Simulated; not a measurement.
**Worked example: self-consistent single point of a (001) slab of YSF (cut from a parent of space group no. 129; 6 atoms in the cell) in the unnamed code**

Level of theory: PBEsol, default PAW files made with PBE (plane waves; the unnamed code).

The input file:

Unnamed-code input:
```yaml
crystal:
  lattice:
    - [3.79185500, 0.00000000, 0.00000000]
    - [0.00000000, 3.79185500, 0.00000000]
    - [0.00000000, 0.00000000, 18.86339400]
  atoms:
    - { symbol: Y, position_ang: [0.00000000, 1.89592750, 10.99069992] }
    - { symbol: Y, position_ang: [1.89592750, 0.00000000, 7.87269408] }
    - { symbol: S, position_ang: [0.00000000, 1.89592750, 6.99999802] }
    - { symbol: S, position_ang: [1.89592750, 0.00000000, 11.86339598] }
    - { symbol: F, position_ang: [0.00000000, 0.00000000, 9.43169700] }
    - { symbol: F, position_ang: [1.89592750, 1.89592750, 9.43169700] }
basis:
  ecutwfc: 30.9 Ry
kpoints:
  mp_grid: { grid: [6, 6, 1] }
hamiltonian:
  xc: pbesol
  pseudopotentials: { kind: paw }
scf:
  occupations: { method: fermi_dirac, width: 0.0037 Ry }
output:
  forces: true
  eigenvalues: true
  stress: true
```

Output, abridged:

```
WARN dft: RAYON_NUM_THREADS=1 ignored (pool sized by the plan → 1); use --threads N
Pseudopotentials: kind: paw
Pseudopotential: Y, paw, valence charge 11
Pseudopotential: S, paw, valence charge 6
Pseudopotential: F, paw, valence charge 7
Crystal: 6 atoms, lattice volume = 271.221 Å³
Basis set: ecut = 420.4159175005146 eV, 5287 PW (Γ), exchange–correlation on 54×54×256 points (8 copies of the dense FFT grid, shifted against one another)
Bands: 30, of which v1, the nominal top of the filled ones, is band 24 counted from 1 (23 counted from 0)
Symmetry: 16 space group operations
Space group: P4/nmm (ITA 129), of the structure as read, at distance tolerance 6.5e-5 Å
k-points: 10 of 36
PAW frozen core: Y, regenerated for the run's functional, and the local potential with it
PAW frozen core: S, regenerated for the run's functional, and the local potential with it
PAW frozen core: F, regenerated for the run's functional, and the local potential with it
Initial density: superposition of atomic densities (neutral atoms: chi_scale 0, normalization atom), corrected by the library's trained network
Initial wavefunctions: pseudopotential atomic-orbital guess
Eigensolver: davidson
Functional: x = pbesol(κ = 0.804, μ = 0.12345679012345678), c = pbesol(β = 0.046)
SCF iter   1: F=—  HF=-10972.527561 eV  |F-HF|=—  |Δ(HF+E_count)|=         —  Δρ=7.59e-3  dr2=1.23e-1  ethr=1.77e-3  ⟨swp⟩=7.3  Hψ=1573  notcnv=0
all-band conjugate gradients solve this SCF's bands
preconditioner: auto → Resta (q_TF=auto, 2.044 Å⁻¹)
SCF iter   2: F=—  HF=-10972.500982 eV  |F-HF|=—  |Δ(HF+E_count)|=   2.66e-2  Δρ=2.85e-3  dr2=1.20e-2  ethr=2.56e-4  ⟨swp⟩=2.0  Hψ=642  notcnv=0  defer=17
SCF iter   3: F=—  HF=-10972.498962 eV  |F-HF|=—  |Δ(HF+E_count)|=   2.02e-3  Δρ=8.02e-4  dr2=1.88e-3  ethr=2.50e-5  ⟨swp⟩=2.0  Hψ=520  notcnv=0  defer=17
SCF iter   4: F=—  HF=-10972.499278 eV  |F-HF|=—  |Δ(HF+E_count)|=   3.16e-4  Δρ=3.16e-4  dr2=3.53e-4  ethr=3.91e-6  ⟨swp⟩=2.1  Hψ=399  notcnv=0  defer=17
SCF iter   5: F=—  HF=-10972.499391 eV  |F-HF|=—  |Δ(HF+E_count)|=   1.13e-4  Δρ=6.69e-5  dr2=1.90e-5  ethr=7.35e-7  ⟨swp⟩=2.0  Hψ=423  notcnv=0  defer=17
SCF iter   6: F=—  HF=-10972.499011 eV  |F-HF|=—  |Δ(HF+E_count)|=   3.80e-4  Δρ=1.99e-5  dr2=1.13e-6  ethr=3.95e-8  ⟨swp⟩=3.0  Hψ=499  notcnv=0  defer=17
SCF iter   7: F=-10972.499012 eV  HF=-10972.499012 eV  |F-HF|=7.18e-8  |Δ(HF+E_count)|=   1.28e-6  Δρ=5.14e-6  dr2=7.29e-8  ethr=2.08e-10  ⟨swp⟩=10.1  Hψ=1631  notcnv=0
SCF 1 converged in 7 iterations: F = -10972.499012 eV  dr2 = 7.29e-8
SCF converged after 7 iterations
Free energy (F): -10972.499012 eV
Harris-Foulkes:  -10972.499012 eV  (|F-HF|=7.18e-8)
Internal energy: -10972.499012 eV  (E = F + TS)
E sigma→0 (E₀):  -10972.499012 eV
Fermi energy:    0.105374 eV
--- Per-component energies (eV) ---
  E_band       = -681.724695
  E_kinetic    = 1230.481420
  E_local      = -24125.819359  (includes V_loc(G=0)·N_el)
  E_nonlocal   = 305.490615
  E_hartree    = 11466.392857
  E_xc         = -693.861133
  E_vxc        = -775.080631  (∫ρ·V_xc dr)
  E_paw        = -7101.632718  (= ΣΔE_a)
  E_vpaw       = -249.617828  (= ΣTr[D̂ρ^β])
  E_aug_tail   = 0.004062  (compensation charges beyond the density's cutoff)
  E_ewald      = 7945.938914
  E_core_change = 0.506329  (= ΣΔE_core)
  E_smearing   = -0.000000  (= −TS)
  E_closure    = 0.000000  (closes the sum)
  Σ components = -10972.499012   (vs F -10972.499012, Δ=0.00e0)
--- Forces (eV/Å), atoms counted from 1 ---
  atom   1  Y      0.00000000     0.00000000    -0.66072737
  atom   2  Y     -0.00000000     0.00000000     0.66072737
  atom   3  S      0.00000000     0.00000000    -0.28805119
  atom   4  S      0.00000000     0.00000000     0.28805119
  atom   5  F      0.00000000     0.00000000     0.00000000
  atom   6  F      0.00000000     0.00000000     0.00000000
  max |Σ_I F_I| component: 1.67e-16 eV/Å
--- Stress (GPa, compression-positive) ---
       -4.260157       0.000000       0.000000
        0.000000      -4.260157       0.000000
        0.000000       0.000000      -0.390609
  P = ⅓ Tr σ = -2.9703 GPa (-29.703 kbar)
  The stress holds the Pulay correction. Without it, at fixed plane waves, as pw.x and ABINIT print it: P = -3.0651 GPa
--- Band table (eV; the first three rows and the last of 10) ---
  k-point 0: bands = ["-42.7823", "-42.7691", "-24.9909", "-23.8424", "-22.8135", "-22.6562", "-22.6562", "-22.6194", "-22.6194", "-22.2072", "-11.7804", "-11.6324", "-6.7542", "-6.7542", "-6.3837", "-6.2036", "-4.9730", "-4.9730", "-1.9616", [...]
  k-point 1: bands = ["-42.7781", "-42.7667", "-24.9464", "-23.9902", "-22.8080", "-22.6995", "-22.6477", "-22.6158", "-22.5966", "-22.1846", "-11.6250", "-11.5195", "-6.7293", "-6.6591", "-6.3497", "-6.1960", "-5.1303", "-5.1083", "-2.0462", [...]
  k-point 2: bands = ["-42.7691", "-42.7625", "-24.8169", "-24.3031", "-22.8008", "-22.7949", "-22.6288", "-22.6103", "-22.4853", "-22.2148", "-11.2975", "-11.2684", "-6.6014", "-6.3887", "-6.2819", "-6.2573", "-5.5232", "-5.4856", "-2.9297", [...]
  k-point 9: bands = ["-42.7498", "-42.7498", "-24.6439", "-24.6439", "-22.8213", "-22.8213", "-22.8020", "-22.8020", "-22.2129", "-22.2129", "-11.2725", "-11.2725", "-7.0490", "-7.0490", "-6.0278", "-6.0278", "-4.7344", "-4.7344", "-2.7960", [...]
```

The run converged in 7 iterations.

The starting cell comes from a database of computed structures (which also holds hypothetical and non-ambient phases and stackings), without a prior relaxation at this level. The slab is cut from that crystal, and its faces are unrelaxed. Its lattice was rescaled by up to half a per cent. Spin polarisation is off, though cut faces can carry moments; a gap of a slab can lie between surface states.
